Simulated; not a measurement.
**WS2: stacking variants**

Base system: WS2 in the 2H-MoS2 type structure (space group P6_3/mmc, No. 194; layered, stacked along the Cartesian z axis).

```
CELL_PARAMETERS angstrom
      3.16997     0.00000     0.00000
     -1.58498     2.74527     0.00000
      0.00000     0.00000    12.49180
ATOMIC_POSITIONS crystal
  W  0.33333 0.66667 0.25000
  W  0.66667 0.33333 0.75000
  S  0.33333 0.66667 0.62490
  S  0.66667 0.33333 0.12490
  S  0.66667 0.33333 0.37510
  S  0.33333 0.66667 0.87510
```

Each stacking is fully relaxed; shifts [u, v] are in units of the layer's in-plane vectors (at 120° in hexagonal layers), while a₁, a₂ are such vectors taken at 60°.

Levels (PAW): r2SCAN+rVV10 (500 eV, no SOC); HSE06 (420 eV, scalar-relativistic without spin-orbit coupling).

Band gaps by level, all at the geometries relaxed with r2SCAN+rVV10:

```csv
case,r2SCAN+rVV10,HSE06
base,1.13 eV,1.57 eV
"two layers a cell, second shifted by (a₁+a₂)/3, start P-6m2",1.16 eV,1.60 eV
"one layer a cell, next layer shifted by [0, 0], start P-6m2",1.49 eV,1.95 eV
"one layer a cell, next layer shifted by (a₁+a₂)/3, start R3m",1.16 eV,1.61 eV
"two layers a cell, second turned by 180° and shifted by 2(a₁+a₂)/3, start P6_3/mmc",1.22 eV,1.66 eV
"two layers a cell, second turned by 180° and shifted by (a₁+a₂)/3, start P6_3/mmc",1.48 eV,1.94 eV
```

Single points use the geometry relaxed with r2SCAN+rVV10. The hybrid gap comes from the SCF mesh plus the semilocal run's edge points and a few special points and is an upper bound. With W present, leaving out spin-orbit coupling can change the band edges. Stability against distortions was not tested.
